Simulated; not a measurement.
# Response to strain in Ti3Al

Start from Ti₃Al (space group P6_3/mmc, No. 194; a = 5.756 Å, c = 4.655 Å). Axes: x lies along a and z along c of the hexagonal cell.

Strains are applied to the cell and any free atomic positions relax; under biaxial strain the out-of-plane vector relaxes too; under stress the whole cell relaxes.

All numbers come from DFT with PBE, PAW potentials and a 420 eV plane-wave cutoff, scalar-relativistic without spin-orbit coupling.

Notes on the quantities. energy relative to the base: free energy F; pressure: mean of the normal stresses, compression positive.

```tsv
change	space group	energy relative to the base	pressure	shortest interatomic distance
base	P6_3/mmc (No. 194)	0 meV/atom	0.0 GPa	2.825 Å
biaxial strain −4.07 %, plane normal [001], relaxed out of plane	P6_3/mmc (No. 194)	+47 meV/atom	7.9 GPa	2.709 Å
biaxial strain −1.30 %, plane normal [001], relaxed out of plane	P6_3/mmc (No. 194)	+4.4 meV/atom	2.2 GPa	2.787 Å
isotropic strain +0.49 %	P6_3/mmc (No. 194)	+1.3 meV/atom	-1.6 GPa	2.838 Å
isotropic strain +5.44 %	P6_3/mmc (No. 194)	+137 meV/atom	-13.4 GPa	2.978 Å
uniaxial strain ε_xx = −2.67 %	Cmcm (No. 63)	+7.4 meV/atom	3.2 GPa	2.771 Å
uniaxial strain ε_yy = −1.37 %	Cmcm (No. 63)	+1.9 meV/atom	1.6 GPa	2.801 Å
uniaxial strain ε_yy = −1.15 %	Cmcm (No. 63)	+1.3 meV/atom	1.3 GPa	2.805 Å
uniaxial strain ε_zz = −1.46 %	P6_3/mmc (No. 194)	+2.6 meV/atom	1.8 GPa	2.814 Å
uniaxial stress, 1 GPa tension along x	Cmcm (No. 63)	+0.4 meV/atom	–	2.828 Å
```

Stability under load was not tested beyond the relaxation. The final runs are not spin-polarised.
